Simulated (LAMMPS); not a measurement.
MD of GaN (wurtzite) at zero pressure, 896 atoms, as a liquid; each row is its own run.

Computed with classical MD, pair style tersoff, file GaN.tersoff, run in LAMMPS.

| T (K) | volume (Å³/atom) |
|---|---|
| 2700 | 14.080 |
| 2970 | 14.686 |
| 3510 | 16.514 |
| 3780 | 17.734 |
| 4320 | 20.525 |

Q: Fit a straight line, y = a + b x, to these rows (x is the first column, y the second) and predict the run at x = 3380.

A: Least squares gives a = 3.0069 and b = 0.003964. At x = 3380 the fit predicts 16.407 Å³/atom. The run itself gave 15.73 ± 0.06 Å³/atom, so the fit is 4.3 % high.

Caution: at ambient pressure real GaN sublimes or decomposes before or as it melts, so this liquid is the model's. The model decomposes in part too: in the 4320 K run some N atoms have paired at about 1.1 Å, as in N₂, and about 5 % of the N atoms have no Ga neighbour, so that volume isn't that of a purely Ga–N bonded liquid.

Caution (rows 2700; 2970; 3380; 3510; 3780): this liquid lies under the melting point of about 3880 K that GaN.tersoff gives, so it is undercooled.
